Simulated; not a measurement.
**Cd, response to strain**

Base system: Cd in the hcp (Mg type) structure (space group P6_3/mmc, No. 194; a = 3.029 Å, c = 5.759 Å; relaxed with 0.1 eV smearing). Axes: x lies along a and z along c of the hexagonal cell.

Strains are applied to the cell and any free atomic positions relax.

Calculations: PBE (PAW, scalar-relativistic without spin-orbit coupling).

Notes on the quantities. energy relative to the base: free energy F; pressure: mean of the normal stresses, compression positive.

| case | volume per atom | energy relative to the base | pressure |
|---|---|---|---|
| base | 22.89 Å³ | 0 meV/atom | 0.0 GPa |
| tensor shear ε_xz = +0.29 % | 22.89 Å³ | 0.0 meV/atom | 0.0 GPa |
| tensor shear ε_xz = +1.71 % | 22.88 Å³ | +0.8 meV/atom | 0.1 GPa |
| tensor shear ε_xz = +2.00 % | 22.88 Å³ | ? | 0.1 GPa |
| tensor shear ε_xz = +1.14 % | 22.88 Å³ | ? | 0.0 GPa |
| tensor shear ε_xz = +0.57 % | 22.88 Å³ | +0.1 meV/atom | 0.0 GPa |
| tensor shear ε_xz = +1.43 % | 22.88 Å³ | +0.6 meV/atom | 0.1 GPa |
| tensor shear ε_xz = +0.86 % | 22.88 Å³ | +0.2 meV/atom | 0.0 GPa |

Complete the table.


- tensor shear ε_xz = +2.00 %, energy relative to the base: +1.1 meV/atom
- tensor shear ε_xz = +1.14 %, energy relative to the base: +0.4 meV/atom

Whether these cells are dynamically stable was not tested.
